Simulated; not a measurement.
Consider a 16-atom cell of Pb(Se,Te) started in the rock salt structure, site fractions Se 0.625, Te 0.375, short-range order -0.07 in the first shell of the mixed sites (0 is random, a negative value favours unlike neighbours), space group R-3m at the end, an ordered arrangement that its symmetry holds. Its start:

```
CELL_PARAMETERS angstrom
     -0.00027     6.34125     6.34125
      6.34125    -0.00027     6.34125
      6.34125     6.34125    -0.00027
ATOMIC_POSITIONS crystal
  Pb 0.99341 0.99341 0.99341
  Pb 0.00000 0.00000 0.51292
  Pb 0.00000 0.51292 0.00000
  Pb 0.98708 0.50000 0.50000
  Pb 0.51292 0.00000 0.00000
  Pb 0.50000 0.98708 0.50000
  Pb 0.50000 0.50000 0.98708
  Pb 0.50659 0.50659 0.50659
  Se 0.25000 0.25000 0.25000
  Te 0.25000 0.25000 0.75000
  Te 0.25000 0.75000 0.25000
  Se 0.25000 0.75000 0.75000
  Te 0.75000 0.25000 0.25000
  Se 0.75000 0.25000 0.75000
  Se 0.75000 0.75000 0.25000
  Se 0.75000 0.75000 0.75000
```

The mixing enthalpy is taken against the end members in the rock salt type, relaxed in the same cell and mesh.

Levels used, each named beside its values: PBE (plane waves to 420 eV, PAW); HSE06 (plane waves to 420 eV, PAW). Geometries and values that name no level are of the first. Scalar-relativistic, without spin–orbit coupling; with elements this heavy it can move edges by tenths of an eV. Its k-point mesh 4×4×4, Fermi–Dirac width 0.01 eV. HSE06 ran on meshes of its own (3×3×3); its edges and gaps are taken over the mesh and over extra points off it, mostly where PBE has its edges.

| end member | weight | volume per atom (Å³) | PBE gap (eV) |
|---|---|---|---|
| PbSe | 0.625 | 30.12 | 0.44 |
| PbTe | 0.375 | 35.51 | 0.83 |

### Question
Predict the alloy's volume, bond lengths, mixing enthalpy and gap.

### Answer
| Quantity | Result |
|---|---|
| volume per atom | 32.01 Å³ |
| Pb–Se bonds | 3.136 Å on average, from 3.108 to 3.177 (30) |
| Pb–Te bonds | 3.243 Å on average, from 3.242 to 3.246 (18) |
| mixing enthalpy per site of the mixed sublattice | 23 meV |
| departure of the mean lattice parameter from Vegard's line | under 0.15 %, inside the noise of the relaxations |
| PBE gap over the mesh and listed points off it | 0.30 eV |
| HSE06 gap (3×3×3 mesh) | 0.69 eV |
